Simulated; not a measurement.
Worked calculations on one periodic cell of amorphous Si$_{20}$B$_{4}$O$_{46}$: Si20B4O46, 70 atoms, volume 1135.3 Å³, made by a melt-quench on the CHGNet potential and relaxed with DFT. O atoms were pushed apart under 1.9 Å during the dynamics, to hinder bonds among them. It is a model cell: composition and starting density were chosen by hand, and all elements were melted together. Cycles of charging were run to anneal it. Level of theory: PBE, scalar-relativistic without spin-orbit coupling (plane waves to 420 eV, PAW). Sampling: a 2×2×2 Γ-centred mesh; Fermi-Dirac width 0.02 eV; no spin polarisation. Its volume was relaxed, its shape was free, and it stands at a mean pressure of 0.0 GPa with stress components up to 0.1 GPa; the relaxation ran on the zone centre alone. Its density went from a set 2.25 to 1.96 g/cm³. The cell is small and was quenched far faster than a real film, so it is one sample of the glass.

Problem. Count formal charges (Si +4, B +3, O -2). What does the count lead one to expect at the Fermi level, and what does the calculation give?

Solution. 20 × (+4) + 4 × (+3) + 46 × (-2) = 0. The charges balance, so the anion-derived valence states can be full and a gap can open. On this mesh the highest filled and lowest empty level lie 5.35 eV apart, the PBE gap of this cell, with a localised state at one edge or both.

Four energies for an added electron at PBE on the zone centre alone (charged cells in a uniform background, spin-polarised): neutral at the neutral geometry -39513.969 eV; charged at the neutral geometry -39508.507 eV; charged and relaxed -39509.029 eV; neutral at the charged geometry -39512.046 eV.

Problem. Find the two relaxation energies and their sum, the reorganisation energy.

Solution. On charging: -39508.507 − (-39509.029) = 0.522 eV. On discharging: -39512.046 − (-39513.969) = 1.923 eV. The sum is 2.445 eV. The carrier's level spreads over 3 of the 70 atoms' worth, so it counts as localised, most on one Si atom with neighbours O 1.65 Å, O 1.67 Å, O 1.67 Å, O 1.69 Å (neutral geometry). The values are uncorrected: the image energy of a point charge in this cell, 2.84 × 14.40 / (2 × 10.4) = 2.0 eV before screening, is screened by electrons alone at the fixed geometry and by ions too after relaxing, and the carrier can be spread before it relaxes, so each term can be off by up to that value times 1/ε∞, which is no small part of the sum in a glass with weak electronic screening like this one. PBE's self-interaction favours spread-out carriers, so a hybrid can localise more.
